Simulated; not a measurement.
Given:

```yaml
crystal:
  lattice:
    - [3.17307, 0.00000, 0.00000]
    - [-1.58654, 2.74796, 0.00000]
    - [0.00000, 0.00000, 12.43541]
  atoms:
    - { symbol: Mo, position: [0.33333, 0.66667, 0.25000] }
    - { symbol: Mo, position: [0.66667, 0.33333, 0.75000] }
    - { symbol: S, position: [0.33333, 0.66667, 0.62490] }
    - { symbol: S, position: [0.66667, 0.33333, 0.12490] }
    - { symbol: S, position: [0.66667, 0.33333, 0.37510] }
    - { symbol: S, position: [0.33333, 0.66667, 0.87510] }
```

No spin polarisation.

Level of theory: Kohn–Sham DFT with the r2SCAN+rVV10 functional, run with PAW and 500 eV plane waves, no SOC. Γ-centred 12×12×3 mesh, Fermi–Dirac width 0.05 eV.

Question: What is the computed smallest direct gap?

Answer: 1.74 eV.

Question: Predict the hole mass.

Answer: 0.87 mₑ along c, 0.69 mₑ across (at Γ).

Question: Predict the valence-band top at Γ (three highest levels, from the VBM).

Answer: 0.00, -1.13, -1.36 eV.

Question: What band gap does the calculation give?

Answer: 1.01 eV.

Masses are band curvatures over ±0.01 Å⁻¹ around the edge. Stability against distortions was not tested. The cell was made from MoSe2 by this change: Se → S.
